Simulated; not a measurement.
The slab is Mo(110), 3x3 cell, 3 layers, lowest layer fixed; cell 9.4 x 8.1 Å at 55°; about 4 Å thick over the host's atoms, 9 atoms held. Method: PBE-D3(BJ) (plane waves to 420 eV, PAW). k mesh 4 x 4 x 1. The slab states were run without spin polarisation. No Hubbard U. A thicker slab, a larger cell or a denser mesh can move such energies by a tenth of an eV or more. No zero-point or entropy terms are included. Each state was relaxed from one prepared geometry.

One TMG a cell is brought to Mo(110). Relaxed result near the molecule:

```
atom    x (Å)  y (Å)  z (Å)
------  -----  -----  -----
Mo(0)   4.717  6.687  5.326
Mo(3)   1.596  2.206  5.332
Mo(6)   3.112  4.461  5.362
Mo(12)  4.672  2.222  5.369
Mo(15)  6.326  4.417  5.391
Mo(21)  7.840  2.166  5.337
Mo(24)  9.373  4.429  5.332
Ga(a0)  4.882  5.454  7.486
C(a1)   3.040  2.856  7.046
H(a2)   2.144  2.240  7.379
H(a3)   3.925  2.303  7.469
H(a4)   2.955  3.793  7.645
C(a5)   7.949  3.627  7.037
H(a6)   7.949  2.660  7.594
H(a7)   8.832  4.207  7.433
H(a8)   7.041  4.190  7.424
C(a9)   4.935  4.968  9.403
H(a10)  5.807  5.441  9.875
H(a11)  4.027  5.316  9.912
H(a12)  5.017  3.879  9.519
```

What is the energy change on arrival against the free TMG and the slab before, and how much of it is dispersion?

-3.83 eV (negative: bound); the D3 term gives -1.29 eV of it. Bonds to the surface: Mo(0)-Ga(a0) 2.49 Å, Mo(3)-C(a1) 2.33 Å, Mo(6)-C(a1) 2.33 Å, Mo(12)-C(a1) 2.42 Å, Mo(15)-Ga(a0) 2.75 Å, Mo(15)-C(a5) 2.44 Å, Mo(21)-C(a5) 2.24 Å, Mo(24)-C(a5) 2.36 Å. The adsorption is dissociative: two of the three Ga-C bonds have broken, leaving two methyls and a GaCH3 group on the Mo, so the energy is not that of an intact molecule.

Here TMG is trimethylgallium.
